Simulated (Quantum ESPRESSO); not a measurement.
Parameter sweep on Pb2Au (Ibam, 6 atoms in the cell)

```
Pb2Au
1.0
    3.71066     3.71587     2.85764
   -3.71066     3.71587     2.85764
   -3.71066    -3.71587     2.85764
Pb Au
4 2
Cartesian
 -1.18415   1.18655   0.00000
 -2.52651   2.52932  -2.85763
 -4.89481   2.52932   0.00000
  1.18415   1.18655  -2.85764
  0.00000   3.71587  -1.42882
 -3.71066   0.00000  -1.42882
```

Base run A: PBEsol, GBRV 1.5 ultrasoft (PBESOL) pseudopotentials (Quantum ESPRESSO 7.5), self-consistent single point.

Its settings: ecutwfc = 40 Ry; ecutrho = 320 Ry; occupations = smearing; smearing = marzari-vanderbilt; degauss = 0.0147 Ry; potentials = {Pb: pb_pbesol_v1.uspp.F.UPF, Au: au_pbesol_v1.uspp.F.UPF}; K_POINTS = automatic 4 4 4 1 1 1; conv_thr = 1e-10 Ry; mixing_beta = 0.5.

The starting cell comes from a database of computed structures (which also holds hypothetical and non-ambient phases and stackings), without a prior relaxation at this level.

ΔF is the free energy per atom less that of run A. 

Run A gave: pressure (GPa) -2.19; largest force (eV/Å) 0.054; TS (meV/atom) 3.6.

Runs:
- B: degauss = 0.000146997 Ry
- C: degauss = 0.000734986 Ry
- D: degauss = 0.0018375 Ry
- E: degauss = 0.0036749 Ry
- F: degauss = 0.0073499 Ry
- G: degauss = 0.011025 Ry
- H: degauss = 0.02205 Ry
- I: degauss = 0.036749 Ry
- J: degauss = 0.058799 Ry

Question: What does run H change against A?

Answer: The free energy drops by 1.7 meV/atom, the pressure hardly changes (-2.19 to -2.20 GPa) and the largest force goes from 0.054 to 0.029 eV/Å.

Question: What does run F change against A?

Answer: The free energy goes up by 1.5 meV/atom, the pressure hardly changes (-2.19 to -2.21 GPa) and the largest force moves little (0.054 to 0.057 eV/Å).

Question: What does run I change against A?

Answer: The free energy goes down by 4.4 meV/atom, the pressure stays at -2.19 GPa and the largest force goes from 0.054 to 0.011 eV/Å.

```csv
run,ΔF (meV/atom),pressure (GPa),largest force (eV/Å),TS (meV/atom)
A,0.00,-2.19,0.054,3.6
B,2.2,-2.23,0.035,0.0
C,2.1,-2.23,0.035,0.1
D,2.0,-2.23,0.032,0.2
E,1.86,-2.23,0.035,0.3
F,1.51,-2.21,0.057,1.0
G,0.86,-2.19,0.060,2.3
H,-1.66,-2.20,0.029,4.4
I,-4.4,-2.19,0.011,6.2
J,-4.9,-2.33,0.036,-7.5
```
